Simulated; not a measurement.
Structure of amorphous Ge$_{20}$O$_{40}$ (periodic cell):

```
CELL_PARAMETERS angstrom
     10.08875     0.00000     0.00000
      0.00000    10.08875     0.00000
      0.00000     0.00000    10.08875
ATOMIC_POSITIONS crystal
  Ge 0.93775 0.89303 0.87368
  Ge 0.76281 0.72916 0.26969
  Ge 0.96136 0.50461 0.19330
  Ge 0.42980 0.67422 0.63027
  Ge 0.26657 0.14883 0.39066
  Ge 0.95884 0.18105 0.73351
  Ge 0.03918 0.80851 0.16548
  Ge 0.48910 0.98784 0.57374
  Ge 0.60117 0.22488 0.08115
  Ge 0.62845 0.21901 0.39307
  Ge 0.70469 0.75137 0.58476
  Ge 0.40193 0.39081 0.52540
  Ge 0.66511 0.91907 0.02451
  Ge 0.96287 0.25176 0.40779
  Ge 0.24463 0.48740 0.77434
  Ge 0.95256 0.61872 0.74031
  Ge 0.42765 0.05127 0.89019
  Ge 0.11846 0.30675 0.97655
  Ge 0.22170 0.04375 0.11396
  Ge 0.81299 0.38690 0.91859
  O  0.59774 0.64307 0.67422
  O  0.99273 0.92632 0.03754
  O  0.82361 0.23516 0.83356
  O  0.50264 0.91068 0.96449
  O  0.67613 0.37471 0.02014
  O  0.94441 0.26615 0.58312
  O  0.57174 0.05930 0.42780
  O  0.96195 0.39725 0.03669
  O  0.65694 0.80594 0.15620
  O  0.82408 0.53335 0.82891
  O  0.10021 0.24586 0.81476
  O  0.67532 0.70651 0.41530
  O  0.48192 0.07856 0.73013
  O  0.32949 0.64030 0.77282
  O  0.08697 0.13222 0.37886
  O  0.11600 0.19068 0.10371
  O  0.76666 0.86274 0.89219
  O  0.01120 0.40648 0.32815
  O  0.91496 0.81770 0.28956
  O  0.70826 0.08339 0.07588
  O  0.57036 0.33425 0.51472
  O  0.33736 0.36459 0.68960
  O  0.18613 0.89268 0.20217
  O  0.07202 0.63378 0.14603
  O  0.39857 0.83310 0.57053
  O  0.02268 0.74364 0.84128
  O  0.32485 0.06978 0.53045
  O  0.56003 0.27665 0.24139
  O  0.38671 0.56353 0.49958
  O  0.96764 0.00662 0.74225
  O  0.29669 0.32262 0.40349
  O  0.79975 0.56724 0.20244
  O  0.87373 0.70108 0.60822
  O  0.46117 0.20096 0.97984
  O  0.08282 0.50946 0.70033
  O  0.80173 0.21658 0.35104
  O  0.22966 0.43780 0.94657
  O  0.26051 0.02136 0.94273
  O  0.33582 0.10027 0.23410
  O  0.66028 0.91465 0.61774
```

Methods: PBE, scalar-relativistic without spin-orbit coupling; r2SCAN, scalar-relativistic without spin-orbit coupling. Neutral PBE cell, which sets geometry, pressure and energy: sampling: a 2×2×2 Γ-centred mesh; Fermi-Dirac width 0.02 eV; no spin polarisation.

It comes from a melt-quench run on a machine-learned potential (CHGNet), relaxed afterwards by DFT. O atoms were pushed apart under 1.9 Å during the dynamics, to hinder bonds among them. The hot cell started wider than the set density and was brought back towards it in steps. It is the lowest in DFT energy of 2 quenches. It is a model cell: composition and starting density were chosen by hand, and all elements were melted together. No dispersion term was used. A short ab initio anneal came between quench and relaxation. Its density started from a set value of 3.51 and ended at 3.38 g/cm³. The quench (nominally 170 K/ps over its main leg) was far faster than any real one, so the model tends to hold more defects than a real film. A cell of this size samples the disorder only roughly. The volume was free in the relaxation, at fixed shape.

Problem. Give the pressure, the energy against reference phases and the spacing of the highest filled and lowest empty levels.

Solution. 
```yaml
Pressure on a 2×2×2 Γ-centred mesh: -0.03 GPa
Largest force and stress component on that mesh (the relaxation ran on the zone centre alone): 0.04 eV/Å and 1.1 GPa
Energy relative to quartz-type GeO2 (lowest mix at this level among the phases computed, not always the ambient ones): 0.092 eV/atom
Level gap on a 2×2×2 Γ-centred mesh (PBE): 1.79 eV
Level gap at the zone centre (PBE): 1.78 eV
Level gap at the zone centre (r2SCAN): 2.33 eV
Distance between the nearest levels spread over more than a fifth of the atoms or a third of the atoms of their main element (six at least) (PBE, zone centre): 2.56 eV
```

Problem. At PBE and the zone centre, how localised are the states just below and above the Fermi level (participation number: the atoms over which a state spreads)?

Solution. The highest filled state is spread over 3.2 atoms' worth, largest on O60, with weights by element (charge in smoothed Voronoi cells) O 0.96, Ge 0.04. The lowest empty state is spread over 41.0 atoms' worth, largest on Ge3, with weights by element (charge in smoothed Voronoi cells) O 0.63, Ge 0.37.

At PBE the levels at the filled edge of the gap are localised (band-tail or defect states), and the nearest spread-out levels lie 2.6 eV apart at the zone centre.

Neighbours within Ge-Ge 2.81 Å, Ge-O 2.10 Å, O-O 1.58 Å count as bonded. Two cations that share two anions don't count as bonded, nor two that share one unless they lie closer than Ge-Ge 2.57 Å.

Added carriers, by PBE, scalar-relativistic without spin-orbit coupling run with an electronic-structure code on the zone centre alone. Charged cells keep the cell fixed and stand in a uniform background, with no image correction, at a width of 0.01 eV; where the count is odd the moment is locked at 1 μB, unless the neutral cell bore moments. Each starts from the undistorted neutral geometry alone. PBE's self-interaction favours spread-out carriers, so it can miss traps that a hybrid finds.

Problem. What happens at PBE when the cell takes an extra electron and the atoms relax?

Solution. Relaxation lowers the charged cell by 0.07 eV. The largest moves are O30 0.17 Å, O46 0.11 Å, O23 0.10 Å, O38 0.10 Å. The level that holds the added charge spreads over 36.8 atoms' worth, most on Ge3 (weight 0.08): a carrier spread over the cell. No bond crosses its cut-off with a change of over 0.15 Å. Made neutral again at that geometry, the cell lies +0.10 eV from the neutral start.

Problem. What happens at PBE when the cell takes a hole and the atoms relax?

Solution. Relaxation lowers the charged cell by 0.43 eV. The largest moves are O27 0.26 Å, O29 0.23 Å, O47 0.20 Å, O21 0.20 Å. The level that was emptied spreads over 2.7 atoms' worth, most on O60 (weight 0.56): a localised (trapped) carrier, which neighbours of that atom can share. Bonds broken: Ge8-O60. Made neutral again at that geometry, the cell lies +0.90 eV from the neutral start (a closed shell was imposed there, with levels 0.17 eV apart, so this is an upper bound).
